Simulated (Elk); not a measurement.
Elk run on Be (P-1, 2 atoms in the cell): self-consistent single point.

Level of theory: PBE, all-electron FP-LAPW, Elk's shipped species files, APW+lo basis with extra local orbitals in Elk.

The change in words: atoms moved at random. Reference geometry:
```xyz
2
Lattice="1.1450 -1.9832 0.0000 1.1450 1.9832 0.0000 0.0000 0.0000 3.5800" Properties=species:S:1:pos:R:3 pbc="T T T"
Be     1.1450     0.6611     0.8950
Be     1.1450    -0.6611     2.6850
```

Reference input (self-consistent single point, DFT, PBE, all-electron FP-LAPW, Elk's shipped species files, APW+lo basis with extra local orbitals): xctype = 20; rgkmax = 8; swidth = 0.00367493 Ha; ngridk = 16 16 9; gmaxvr = 16 1/bohr; nxlo = 2; lorbcnd = true; lmaxi = 2; maxscl = 100. This run's input differs from it in these lines:

```diff
@@ -28,4 +28,4 @@
 avec
-    2.1637364102   -3.7477013966    0.0000000000
-    2.1637364102    3.7477013966    0.0000000000
+    2.1637363174   -3.7477012359    0.0000000000
+    2.1637363174    3.7477012359    0.0000000000
     0.0000000000    0.0000000000    6.7652195262
@@ -36,4 +36,4 @@
   2
-  0.3333333333  0.6666666667  0.2500000000    0.0 0.0 0.0
-  0.6666666667  0.3333333333  0.7500000000    0.0 0.0 0.0
+  0.3281930000  0.6727790000  0.2588870000    0.0 0.0 0.0
+  0.6718070000  0.3272210000  0.7411130000    0.0 0.0 0.0
```

The program printed (abridged):

```
│ Self-consistent loop started │
│ Loop number : 1 │
 total energy                :     -29.8040216003
│ Loop number : 2 │
 total energy                :     -29.8018687136
RMS change in Kohn-Sham potential (target) :    10.96275952     (  0.1000000000E-05)
Absolute change in total energy (target)   :   0.2152886734E-02 (  0.1000000000E-03)
│ Loop number : 3 │
 total energy                :     -29.6864328885
RMS change in Kohn-Sham potential (target) :    5.535527061     (  0.1000000000E-05)
Absolute change in total energy (target)   :   0.1159740468     (  0.1000000000E-03)
│ Loop number : 4 │
   [... lines left out ...]
Absolute change in total energy (target)   :   0.1173007684E-03 (  0.1000000000E-03)
│ Loop number : 12 │
 total energy                :     -29.5588559691
RMS change in Kohn-Sham potential (target) :   0.3609413344E-05 (  0.1000000000E-05)
Absolute change in total energy (target)   :   0.2958438633E-04 (  0.1000000000E-03)
│ Loop number : 13 │
 total energy                :     -29.5588559735
RMS change in Kohn-Sham potential (target) :   0.2736897352E-06 (  0.1000000000E-05)
Absolute change in total energy (target)   :   0.7391695540E-05 (  0.1000000000E-03)
Convergence targets achieved

│ Loop number : 14 │

Energies :
 Fermi                       :     0.263025381463
 total energy                :     -29.5588559706

Density of states at Fermi energy :    2.479115500
 (states/Hartree/unit cell)

Estimated indirect band gap :   0.3165262091E-02
 from k-point     35 to k-point    335
Estimated direct band gap   :   0.4076246271E-01
 at k-point    100

Charges :
 core                        :    4.000000000
 valence                     :    4.000000000
 interstitial                :    2.231392819
 muffin-tins (core leakage)
  species :    1 (Be)
   atom    1                 :    2.884303591     (  0.1164724837E-02)
   atom    2                 :    2.884303591     (  0.1164724837E-02)
 total in muffin-tins        :    5.768607181
 total calculated charge     :    7.997288735
 total charge                :    8.000000000
 error                       :   0.2711265159E-02

│ Self-consistent loop stopped │
```

The run converged in 14 iterations. The count includes the last loop, which Elk runs after its targets are met. Against the reference run the free energy goes up by 9.3 meV/atom.

The starting cell has typed, rounded lattice constants, without a prior relaxation at this level. For this run, on top of that: atoms moved at random. Values depend on the basis (sphere radii, cutoffs, local orbitals), which need not be converged. The log's line on a gap gives a spacing of levels on this mesh, which the program prints for metals too.

Cost on one core of a shared machine: roughly 6 min.
